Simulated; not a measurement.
# B, response to strain and stress

Take B in a hypothetical metallic structure (space group Cmce, No. 64) as the base. It is not boron's ambient phase, which is built of icosahedra.

```
CELL_PARAMETERS angstrom
      1.46268    -2.65317     0.00000
      1.46268     2.65317     0.00000
      0.00000     0.00000     3.24895
ATOMIC_POSITIONS crystal
  B  0.34382 0.65618 0.58998
  B  0.65618 0.34382 0.41002
  B  0.84382 0.15618 0.91002
  B  0.15618 0.84382 0.08998
```

Cartesian axes are those of the cell as printed.

Atoms relax in every strained cell; under biaxial strain the out-of-plane vector relaxes, under stress the whole cell.

Method: PBEsol, no spin-orbit coupling.

Candidates:
(a) strain tensor (xx, yy, zz, yz, xz, xy) = (+0.94, −1.08, −0.70, −0.30, −0.04, +0.50) %
(b) isotropic strain −0.91 %
(c) isotropic strain +3.60 %
(d) isotropic strain +4.48 %
(e) uniaxial strain ε_xx = +1.34 %

Notes on the quantities. energy relative to the base: free energy F.

Order them by energy relative to the base, lowest first.

(e) uniaxial strain ε_xx = +1.34 % (+2.0 meV/atom), (a) strain tensor (xx, yy, zz, yz, xz, xy) = (+0.94, −1.08, −0.70, −0.30, −0.04, +0.50) % (+3.4 meV/atom), (b) isotropic strain −0.91 % (+4.0 meV/atom), (c) isotropic strain +3.60 % (+57 meV/atom), (d) isotropic strain +4.48 % (+86 meV/atom)

For a metal this mesh is rough: anisotropic stresses are uncertain by several tenths of a GPa, and small strain energies follow. Relaxations can't break the symmetry they start with, and stability was not tested.
